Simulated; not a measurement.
AlP under load (space group R3m), r2SCAN with spin-orbit coupling, rigid bands. Condition of this run: uniaxial stress along [111] of -2 GPa (compression positive) (the target of the relaxation). Band gap 1.87 eV, N_c = 1.76e19 cm⁻³ and N_v = 3.09e19 cm⁻³ at 300 K, direction-averaged conductivity masses of 0.339 mₑ (electrons) and 0.634 mₑ (holes); under this load holes are much heavier along [111] than across it. Take k_BT = 0.02585 eV.

**Question.** What thermal injection velocity √(2k_BT/πm) do the direction-averaged masses give as an estimate for a ballistic channel?

**Answer.** 9.24e6 cm/s for electrons and 6.76e6 cm/s for holes, a ratio of √(m_h/m_e) = 1.37, for dilute carriers.

**Question.** Find the intrinsic carrier density and the intrinsic Fermi level.

**Answer.** n_i = √(N_c N_v) exp(−E_g/2k_BT) = 2.33e19 × exp(−36.17) = 4.6e3 cm⁻³. The level lies (k_BT/2) ln(N_v/N_c) = 7 meV from mid-gap (positive towards the conduction band). Each 0.1 eV added to the gap lowers n_i by a factor of 6.9.

**Question.** What built-in voltage has an abrupt junction with N_A = 1e16 and N_D = 1e17 cm⁻³, all dopants ionised?

**Answer.** V_bi = E_g/e − (k_BT/e) ln(N_c N_v/(N_A N_D)) = 1.87 − 0.02585 × 13.21 = 1.53 V, for the computed gap.

Rigid bands with the computed gap; masses take one relaxation time for all states.
